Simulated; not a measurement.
Start from LiF in the rock salt structure (space group Fm-3m, No. 225; a = 4.008 Å). Axes: x, y, z lie along the cube axes.

All numbers come from plane-wave PAW DFT at the PBEsol level (unnamed code 420 eV), no spin-orbit coupling.

Strains are applied to the cell and any free atomic positions relax.

One change was made to it. Results:

The gap character remains direct at Γ; the energy goes up by 1.3 meV/atom.

Problem. Which change produced these results?
A) tensor shear ε_xy = +2.00 %
B) tensor shear ε_xy = +1.43 %
C) tensor shear ε_xy = +0.29 %

Solution. B, tensor shear ε_xy = +1.43 %. For comparison, the energy relative to the base in the other runs: tensor shear ε_xy = +2.00 % gives +2.5 meV/atom; tensor shear ε_xy = +0.29 % gives 0.0 meV/atom.

Gaps are read on the SCF mesh and a high-symmetry path. No phonon test of stability was made. Labels are those of the standard path for the cell's own space group.
